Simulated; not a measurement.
## A computed series for SiC: response to strain

The parent structure is SiC (space group P6_3mc, No. 186; a = 3.078 Å, c = 10.076 Å). Axes: x lies along a and z along c of the hexagonal cell.

Strains are applied to the cell and any free atomic positions relax.

All numbers come from an electronic-structure code, PBEsol, PAW, cutoff 420 eV, without spin-orbit coupling.

| uniaxial strain ε_zz (%) | band gap (eV) |
|---|---|
| 0 | 2.12 |
| 0.75 | ? |
| 1.5 | 2.02 |
| 2.25 | 1.97 |
| 3 | 1.92 |

Fit E_g = E₀ + Dε (ε in %) to the rows shown and predict the withheld row.

Least squares on the printed values gives E₀ = 2.12 eV, D = -66.7 meV per % of strain (largest residual 0.00 eV); this predicts 2.07 eV, and the run gives 2.07 eV, in agreement.

No phonon test of stability was made.
